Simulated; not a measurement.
PbSe under a change: biaxial strain +2.00 %, plane normal [001], relaxed out of plane

Base system: PbSe in the rock salt structure (space group Fm-3m, No. 225; a = 6.218 Å). Axes: x, y, z lie along the cube axes.

Modification: tensile biaxial strain of 2.00 % in the plane normal to [001], as in epitaxy on a mismatched substrate; the out-of-plane cell vector and the atoms relax.

The values are results of PBE (PAW, no spin-orbit coupling), not measurements. k-mesh 9×9×9 (Γ-centred); smearing 0.05 eV (Fermi–Dirac).

The volume per atom rises by 1.08 Å³ (30.05 Å³ → 31.13 Å³) and the space group becomes I4/mmm (No. 139) (base: Fm-3m (No. 225)). The shortest interatomic distance decreases by 0.013 Å to 3.096 Å and the energy rises by 8.7 meV/atom. The pressure (mean of the normal stresses, compression positive) decreases by 14.5 kbar (-0.1 kbar → -14.6 kbar) and the band gap increases by 0.083 eV, from 0.43 eV to 0.52 eV. The gap character amounts to direct at N and the out-of-plane strain amounts to -0.43 %. The ratio −ε⊥/ε∥ is 0.21 and the mean in-plane stress (compression positive) comes out as -2.2 GPa.

Final structure (turned so that z lies along the plane normal):

```yaml
crystal:
  lattice:
    - [4.48457, 0.00000, 0.00000]
    - [0.00000, 4.48457, 0.00000]
    - [2.24228, -2.24228, 3.09559]
  atoms:
    - { symbol: Pb, position: [0.00000, 0.00000, 0.00000] }
    - { symbol: Se, position: [0.50000, 0.50000, 0.00000] }
```

Cost of the whole job for the changed cell (relaxation, final SCF and bands): very roughly 30 core-seconds.

With Pb present, leaving out spin-orbit coupling can change the band edges. No phonon test of stability was made. k-point labels follow each cell's own Brillouin zone.
